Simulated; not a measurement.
System: Li2O2 (P6₃/mmc, No. 194). Method: r²SCAN+rVV10 (plane waves, PAW).

Settings: plane-wave cutoff 560 eV, 12×12×6 k mesh (along the axes of the cell as run), Fermi–Dirac smearing 0.01 eV, scalar-relativistic PAW data made under PBE.

Computed at the level's own relaxed cell.

Q: Estimate the band gap, smallest direct gap on the k points sampled, lattice constant a and c axis length that the calculation returns.

A: 
* **band gap**: 2.81 eV
* **smallest direct gap on the k points sampled**: 2.82 eV
* **lattice constant a**: 3.101 Å
* **c axis length**: 7.562 Å
